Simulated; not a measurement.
**Pressure series in NiSi**

Start from NiSi (space group P2_13, No. 198; non-magnetic; a cell from a computed database, its experimental status unchecked).

```
NiSi
1.0
    4.46807     0.00000     0.00000
    0.00000     4.46807     0.00000
    0.00000     0.00000     4.46807
Si Ni
4 4
Direct
  0.65354   0.15354   0.34646
  0.84646   0.84646   0.84646
  0.15354   0.34646   0.65354
  0.34646   0.65354   0.15354
  0.35096   0.85096   0.64904
  0.14904   0.14904   0.14904
  0.85096   0.64904   0.35096
  0.64904   0.35096   0.85096
```

Cell and atoms are relaxed at each pressure.

Method: PBEsol (PAW, no spin-orbit coupling).

| pressure (GPa) | volume per atom (Å³/atom) |
|---|---|
| -2 | 11.264 |
| -1 | 11.206 |
| 0 | 11.150 |
| 0.3 | 11.133 |
| 0.7 | ? |
| 1.5 | 11.068 |
| 3 | 10.989 |
| 5 | 10.888 |
| 7.5 | 10.770 |

Task: Fit the third-order Birch–Murnaghan form P(V) = (3B₀/2)[(V₀/V)^(7/3) − (V₀/V)^(5/3)]·[1 + (3/4)(B₀′ − 4)((V₀/V)^(2/3) − 1)] (squares taken in P) to the rows shown and predict the withheld row.

Result: Least squares on the printed values gives V₀ = 11.150 Å³/atom, B₀ = 200 GPa, B₀′ = 4.5; this predicts 11.111 Å³/atom, and the run gives 11.111 Å³/atom, in agreement.

Load acts through the strain it causes; cell and atoms are relaxed under it. Whether these cells are dynamically stable was not tested. No other phases were tried under pressure. Seeded moments were not kept for the base. All final runs are without spin polarisation.
